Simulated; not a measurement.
Take a 16-atom supercell of InSe in the beta-GaS type structure (space group P6_3/mmc, No. 194; a = 4.032 Å, c = 16.764 Å; layered, stacked along the Cartesian z axis) at its relaxed geometry as the base.

Calculations: unnamed code, PBE-D3(BJ), PAW, cutoff 420 eV, no spin-orbit coupling.

Before the change:

- Pressure: 0.0 GPa

It is then changed as follows: a neutral Se interstitial (started 2.77 Å from the nearest host atom), atoms relaxed at fixed cell, starting from a slightly rattled geometry.

Task: Predict the new pressure and final site of the added atom.

Result: The pressure goes from zero to 1.6 GPa; the final site of the added atom comes out as 2 Se at 2.52 Å (linear).

In so small a cell the defect repeats every few ångströms: this is an ordered compound, not a dilute defect. Seeded moments were not kept for Se interstitial (started 2.77 Å from the nearest host atom). The defect cell is spin-polarised and ends with 0.0 μB.
